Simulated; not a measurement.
## AlN with two functionals, uniaxial strain ε_xx = −2.75 %

The reference is AlN in the wurtzite structure (space group P6_3mc, No. 186; a = 3.1303 Å, c = 5.0180 Å). Axes: x lies along a and z along c of the hexagonal cell.

(Cell as relaxed with PBE.)

Levels (PAW): PBE (420 eV, scalar-relativistic without spin-orbit coupling); r2SCAN (500 eV, no SOC).

Each level relaxes its own structure.

```
base                        PBE      r2SCAN
-------------------  ----------  ----------
volume per atom        10.65 Å³    10.40 Å³
lattice parameter a  5.915 bohr  5.871 bohr
band gap                4.03 eV     4.88 eV
```

Now apply this change: the cell is compressed by 2.75 % along x with no lateral relaxation; the atoms relax in the strained cell.

```tsv
quantity	PBE	r2SCAN
electron mass	0.29 mₑ along z, 0.31 mₑ across (at Γ)	0.30 mₑ along z, 0.32 mₑ across (at Γ)
band gap	4.32 eV	5.20 eV
shift of the gap caused by the change	+0.29 eV	+0.32 eV
stress (xx, yy, zz, yz, xz, xy; compression positive)	(10.93, 3.69, 2.80, 0.00, 0.00, 0.00) GPa	(12.01, 4.02, 3.02, 0.00, 0.00, 0.00) GPa
largest internal atomic displacement	0.016 Å	0.015 Å
```

PBE's band gap lies 0.88 eV below r2SCAN's; PBE's shift of the gap caused by the change lies 0.03 eV below r2SCAN's. Neither level is exact; r2SCAN is the comparison here, not a measurement.

Effective masses come from finite differences of ±0.01 Å⁻¹. Stability against distortions was not tested.
